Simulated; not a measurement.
The complex W vacancy + Si on the W site in bcc W (the W site; W 2.76 Å away) and its isolated parts, neutral cells.

Method: PBE, PAW (plane waves to 420 eV). Set-up: 54-site cell; 4×4×4 shifted k-points; no spin–orbit coupling; energies good to tenths of an eV; the relaxation kept the symmetry of the starting site.

| defect | charge | E_f, elements as references (eV) |
|---|---|---|
| W vacancy | 0 | 3.11 |
| Si on the W site | 0 | 0.34 |
| W vacancy + Si on the W site | 0 | 3.21 |

Binding energy, the parts less the complex: 3.11 + 0.34 − (3.21) = 0.24 eV, bound.
